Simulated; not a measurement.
Starting geometry of a relaxation of a model of amorphous Si₂₇N₄₀B₄, as a machine-learned potential (CHGNet) left it. It is a model cell: composition and starting density were chosen by hand, and all elements were melted together.

```
CELL_PARAMETERS angstrom
      9.21594     0.00000     0.00000
      0.00000     9.21594     0.00000
      0.00000     0.00000     9.21594
ATOMIC_POSITIONS crystal
  Si 0.25074 0.34582 0.03745
  Si 0.35282 0.08395 0.26635
  Si 0.79251 0.87320 0.76666
  Si 0.43130 0.69311 0.36874
  Si 0.23095 0.17667 0.79264
  Si 0.20096 0.96730 0.55915
  Si 0.66967 0.62730 0.14390
  Si 0.50985 0.35650 0.86571
  Si 0.98766 0.03463 0.97339
  Si 0.88648 0.84032 0.11866
  Si 0.56146 0.37624 0.59059
  Si 0.55883 0.22048 0.38739
  Si 0.26630 0.53057 0.59041
  Si 0.00965 0.40876 0.77978
  Si 0.35536 0.59267 0.06880
  Si 0.91359 0.09596 0.30761
  Si 0.26459 0.28862 0.50416
  Si 0.30015 0.90076 0.88013
  Si 0.47684 0.81469 0.61367
  Si 0.79473 0.34096 0.01424
  Si 0.65613 0.92786 0.32975
  Si 0.79895 0.42236 0.35506
  Si 0.48060 0.13573 0.99817
  Si 0.98338 0.66804 0.58240
  Si 0.74971 0.57705 0.81542
  Si 0.80763 0.15411 0.55562
  Si 0.53079 0.79376 0.91621
  N  0.37576 0.22151 0.38265
  N  0.32106 0.17957 0.10561
  N  0.32784 0.90502 0.68606
  N  0.09890 0.55377 0.68222
  N  0.18159 0.14994 0.60661
  N  0.49183 0.62307 0.20459
  N  0.24510 0.95921 0.36584
  N  0.61761 0.40917 0.41054
  N  0.08236 0.82053 0.50977
  N  0.55586 0.07593 0.25967
  N  0.90549 0.28468 0.68079
  N  0.37183 0.37981 0.62774
  N  0.24720 0.69180 0.31779
  N  0.65443 0.66012 0.96009
  N  0.90000 0.57613 0.42489
  N  0.84507 0.04003 0.70490
  N  0.14541 0.31951 0.87901
  N  0.88886 0.18789 0.94456
  N  0.53476 0.83742 0.43522
  N  0.84000 0.70195 0.69791
  N  0.62027 0.26564 0.99218
  N  0.77626 0.46437 0.17106
  N  0.41611 0.19300 0.82819
  N  0.21710 0.48771 0.15418
  N  0.40707 0.64754 0.55507
  N  0.99291 0.70537 0.18028
  N  0.15601 0.01968 0.88800
  N  0.87824 0.88388 0.93763
  N  0.39141 0.44709 0.96604
  N  0.34448 0.72485 0.93314
  N  0.46210 0.95239 0.98550
  N  0.61883 0.45848 0.74489
  N  0.88489 0.25853 0.38750
  N  0.72390 0.80321 0.20519
  N  0.19406 0.44858 0.43201
  N  0.80416 0.00035 0.42024
  N  0.62101 0.19251 0.56418
  N  0.97409 0.00897 0.16093
  N  0.60247 0.84018 0.74739
  N  0.87755 0.47285 0.89998
  B  0.20642 0.53479 0.30105
  B  0.87875 0.17254 0.78579
  B  0.94704 0.64232 0.29717
  B  0.17353 0.81452 0.37500
```

Method: PBE, scalar-relativistic without spin-orbit coupling (plane waves to 420 eV, PAW). Sampling: the zone centre alone; Fermi-Dirac width 0.02 eV; no spin polarisation. The cell is held.

Cut-offs for bonds: Si-Si 2.60 Å, Si-N 2.18 Å, Si-B 2.28 Å, N-N 1.70 Å, N-B 1.86 Å, B-B 1.97 Å. Two cations that share two anions don't count as bonded, nor two that share one unless they lie closer than Si-Si 2.38 Å, Si-B 2.09 Å, B-B 1.80 Å.

**Question.** What does the relaxation do?

**Answer.** The energy falls by 8 meV/atom in 13 steps, and the largest force component goes from 1.09 to 0.012 eV/Å. The calculation finished and met its thresholds. Stress components of up to 4.3 GPa stay. Mean coordination at one set of cut-offs (metal atoms count anions alone where O, N, F or Cl are present): Si 4.00 to 4.00, N 2.98 to 2.98, B 2.75 to 2.75. A later run seeded with moments lost them.

**Question.** Which 12 atoms move most, and how (Å, apart from the cell's own change and a common shift)?

**Answer.** 
```json
[
 {"atom": "N40", "dx": "0.02", "dy": "0.00", "dz": "-0.12"},
 {"atom": "N48", "dx": "0.03", "dy": "0.02", "dz": "-0.11"},
 {"atom": "N53", "dx": "0.03", "dy": "-0.03", "dz": "-0.10"},
 {"atom": "N52", "dx": "-0.09", "dy": "0.06", "dz": "0.01"},
 {"atom": "Si15", "dx": "-0.08", "dy": "0.04", "dz": "0.06"},
 {"atom": "N60", "dx": "0.02", "dy": "0.01", "dz": "-0.10"},
 {"atom": "Si16", "dx": "-0.09", "dy": "-0.01", "dz": "-0.02"},
 {"atom": "N66", "dx": "-0.01", "dy": "-0.08", "dz": "0.06"},
 {"atom": "N59", "dx": "-0.03", "dy": "0.08", "dz": "-0.03"},
 {"atom": "N51", "dx": "-0.07", "dy": "-0.05", "dz": "-0.01"},
 {"atom": "N42", "dx": "0.05", "dy": "0.02", "dz": "-0.07"},
 {"atom": "B70", "dx": "0.03", "dy": "0.00", "dz": "-0.08"}
]
```
